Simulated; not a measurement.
## BeS: strain along the normal

BeS (zinc blende, F-43m, 14.492 Å³/atom at rest) under an equal strain ε in the (001) plane with the normal axis free, as in a coherent film. PBE in a plane-wave DFT program (PAW, default set), 420 eV, 12×12×12 Γ-centred mesh, Fermi-Dirac smearing 0.05 eV; ions are relaxed within the symmetry of each cell.

Here s stands for strain and y for normal strain.

| strain (%) | normal strain (%) |
|---|---|
| -3.00 | ? |
| -1.50 | 1.14 |
| -1.00 | 0.76 |
| -0.50 | 0.38 |
| 0.00 | 0.00 |
| 0.50 | -0.39 |
| 1.00 | -0.78 |
| 1.50 | -1.17 |

Taking a straight line for y over the 7 complete rows: Means: s 0, y -0.009. About the means, the sum of products is -5.3900 and the sum of squares of s is 7.0000; the slope is their ratio. Least squares gives y = -0.009 - 0.7700·s. Residuals (row less fit): -0.006, -0.001, 0.004, 0.009, 0.004, -0.001, -0.006; standard error 0.006 (degrees of freedom: 5). The slope, -0.77 ± 0.00, is the elastic response of the normal axis, −2C12/C11 for this plane.

What does the fit predict for y at s = -3.00, and how far is the calculated value from it?

y = -0.009 - 0.7700 × (-3.0) = 2.301%. The calculation gives 2.26%, 0.041% below the prediction (1.2 % of the range of y in the table). The row lies outside the fitted rows, so this is an extrapolation. From the scatter of the fitted rows alone, a prediction at this place has a standard error of 0.010%, so the miss is 4.1 times that.

One order more, fitted to all 13 runs of the series, follows each within 0.01, so the miss is the next term of a smooth law. Rows are the converged runs of the series near zero and its far end; series whose fitted rows scatter by over a few per cent of the range, as at a crossing or softening among them, aren't shown in this form. Most that stay on the fit to the last digits aren't either.
